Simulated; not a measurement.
(Ga,In)As alloys, zinc blende start, 54-atom cells

Cells and atoms relaxed. Order is of the mixed sites (0 random, negative unlike neighbours favoured); cell (3) has one In on 27 mixed sites, repeated periodically; it started as F-43m, and its R3m comes from a slight shear that the shifted k-mesh also gives pure GaAs. Enthalpies are against end members in the zinc blende type.

Computed with PBE (plane waves to 420 eV, PAW). Scalar-relativistic, without spin–orbit coupling; PBE gaps are too small against experiment. In InAs, PBE even puts the s-like conduction state below the top of the p-like valence states, so the tiny gaps of the In-rich cells are probably splittings of p-like states by disorder, not true s–p gaps. Gaps are from the k-mesh and a few listed points alone.

```json
[
 {"site fractions": "(1) Ga 0.370, In 0.630", "space group": "P1", "order in the first shell": "-0.06", "volume (Å³/atom)": "27.32", "mixing enthalpy (meV a site of the first mixed sublattice)": "34", "PBE gap (eV)": "0.01"},
 {"site fractions": "(2) Ga 0.370, In 0.630", "space group": "P1", "order in the first shell": "-0.06", "volume (Å³/atom)": "27.32", "mixing enthalpy (meV a site of the first mixed sublattice)": "34", "PBE gap (eV)": "0.03"},
 {"site fractions": "(3) Ga 0.963, In 0.037", "space group": "R3m", "order in the first shell": "-0.04", "volume (Å³/atom)": "23.92", "mixing enthalpy (meV a site of the first mixed sublattice)": "6", "PBE gap (eV)": "___"}
]
```

Question: What belongs in the gaps?

Answer: 
- (3) Ga 0.963, In 0.037, PBE gap (eV): 0.09
